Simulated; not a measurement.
# 2 layers of GaN-ML, started at parallel, no shift (facing Ga atop Ga and N atop N, which symmetry holds and which is mostly a maximum against sliding; GaN-ML a predicted or substrate-bound sheet, here free)

Methods: PBE+D3(BJ) (plane waves to 420 eV, PAW); PBE (plane waves to 420 eV, PAW); r2SCAN (plane waves to 500 eV, PAW); PBE+D3(BJ) with spin-orbit coupling (plane waves to 420 eV, PAW); HSE06 (plane waves to 420 eV, PAW). Geometries and values that name no level are of the first. Values not marked SOC have no spin–orbit coupling; PBE gaps are too small against experiment. Its k-point mesh 12×12×1, Fermi–Dirac width 0.01 eV. HSE06 ran on meshes of its own (9×9×1); its edges and gaps are taken over the mesh and over extra points off it, mostly where PBE has its edges. A dipole correction is on.

The gap between facing atomic planes is 3.91 Å. The step of the vacuum level across the stack (top less bottom) is 0.00 eV and the interaction energy of the frozen layers is -12.0 meV/Å². The interaction energy without the D3 term at this geometry is +2.9 meV/Å². The interaction energy at r2SCAN, without a dispersion term, at this geometry is -2.8 meV/Å², the r2SCAN gap over the mesh and listed points off it comes out as 2.02 eV and the spacing and interaction energy when relaxed at plain PBE (a flat surface, so the spacing is loose) is 5.0 Å and -0.3 meV/Å². The PBE gap over the mesh and listed points off it comes out as 1.67 eV, indirect (lowest direct gap 2.11 eV) and the valence and conduction edges under the vacuum level of the lower face comes out as 5.17 and 3.50 eV. The HSE06 gap at the same geometry comes out as 2.87 eV and the PBE+SOC gap at the same geometry comes out as 1.67 eV.

```
CELL_PARAMETERS angstrom
      3.20705     0.00000     0.00000
     -1.60352     2.77738     0.00000
      0.00000     0.00000    21.35000
ATOMIC_POSITIONS crystal
  Ga 0.33333 0.66667 0.40844
  N  0.66667 0.33333 0.40798
  Ga 0.33333 0.66667 0.59156
  N  0.66667 0.33333 0.59202
```
